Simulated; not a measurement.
rock-salt TiN (1 1 1) on cubic LaAlO3 (1 1 1) (film strained to the substrate, faces as cut)

A periodic stack without vacuum, rock-salt TiN (1 1 1) on cubic LaAlO3 (1 1 1) (film strained to the substrate, faces as cut): substrate slab La5Al6O15, film N12Ti12, surface cells [[0, 1], [-1, 0]] and [[1, -2], [1, 1]], film strained by +3.7 and +3.7 %, faces Al/Al and N/Ti as cut (like faces can put a slab off its formula).

The start was prepared with a machine-learned potential, and the result is one local minimum, with the in-plane cell held and forces under 0.04 eV/Å; the film can end far from its bulk form.

All values below come from PBE (plane waves to 420 eV, PAW). No spin–orbit coupling; the runs are not spin-polarised; PBE gaps are too small against experiment. Its k-point mesh 6×6×1, Fermi–Dirac width 0.05 eV.

| Property | Result |
|---|---|
| interface area | 25.2 Å² |
| period | 22.92 Å |
| gaps between the outermost planes at the two interfaces | 1.77 and 2.39 Å |
| La–Ti contacts across the interfaces within 1.22 times the sum of covalent radii | 6, mean 3.93 Å |
| Al–Ti contacts across the interfaces within 1.22 times the sum of covalent radii | 6, mean 3.14 Å |
| La–N contacts across the interfaces within 1.22 times the sum of covalent radii | 1, mean 2.62 Å |
| Al–N contacts across the interfaces within 1.22 times the sum of covalent radii | 1, mean 1.82 Å |

```
CELL_PARAMETERS angstrom
      5.38870    -0.00094     0.17309
     -2.69465     4.66952    -0.05095
     -0.83206    -0.20921    22.90521
ATOMIC_POSITIONS crystal
  La 0.66573 0.31175 0.09603
  Al 0.33129 0.64415 0.05101
  O  0.21993 0.31984 0.09432
  O  0.12017 0.75801 0.09408
  O  0.65886 0.85820 0.09363
  La 0.33341 0.64541 0.19016
  Al 0.99962 0.97847 0.13732
  O  0.79383 0.64574 0.18836
  O  0.87307 0.18425 0.18854
  O  0.33264 0.10507 0.18861
  La 0.00149 0.97955 0.28484
  Al 0.66742 0.31238 0.23647
  O  0.53946 0.97985 0.28507
  O  0.46390 0.44184 0.28496
  O  0.00143 0.51736 0.28487
  La 0.66920 0.31342 0.37837
  Al 0.33524 0.64642 0.33379
  O  0.13014 0.31287 0.38135
  O  0.20744 0.85183 0.38142
  O  0.66917 0.77435 0.38154
  La 0.33712 0.64731 0.47680
  Al 0.00301 0.98015 0.43184
  O  0.87888 0.64096 0.47584
  O  0.78999 0.10586 0.47576
  O  0.34320 0.19477 0.47569
  Al 0.67103 0.31390 0.51393
  N  0.99830 0.97729 0.59791
  N  0.66512 0.30965 0.59313
  N  0.33333 0.64276 0.59118
  N  0.00012 0.30672 0.69200
  N  0.66417 0.63741 0.69168
  N  0.33472 0.97165 0.69204
  N  0.00194 0.63932 0.79488
  N  0.66633 0.97358 0.79498
  N  0.33665 0.30922 0.79501
  N  0.00311 0.97496 0.90406
  N  0.67005 0.30866 0.90171
  N  0.33717 0.64224 0.89986
  Ti 0.00818 0.66401 0.63360
  Ti 0.67159 0.97875 0.63289
  Ti 0.32641 0.32027 0.63210
  Ti 0.00048 0.97111 0.74531
  Ti 0.66472 0.30169 0.74305
  Ti 0.33386 0.63613 0.74435
  Ti 0.00041 0.30614 0.84725
  Ti 0.67125 0.64246 0.84766
  Ti 0.33617 0.97720 0.84755
  Ti 0.00938 0.64147 0.94620
  Ti 0.66491 0.97589 0.94675
  Ti 0.34035 0.31887 0.94634
```
